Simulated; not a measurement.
Response to strain in PtTe2

The parent structure is PtTe2 (space group P-3m1, No. 164; a = 4.053 Å, c = 5.097 Å; layered; relaxed with 0.1 eV smearing).

Strains are applied to the cell and any free atomic positions relax.

Calculations: PBE-D3(BJ) (PAW; 420 eV plane waves; spin-orbit coupling left out).

Candidates:
(a) isotropic strain −1.00 %
(b) isotropic strain −1.50 %
(c) isotropic strain +0.50 %

Order them by largest internal atomic displacement, highest first.

(b) isotropic strain −1.50 % (0.033 Å), (a) isotropic strain −1.00 % (0.022 Å), (c) isotropic strain +0.50 % (0.012 Å)

Whether these cells are dynamically stable was not tested. The final runs are not spin-polarised.
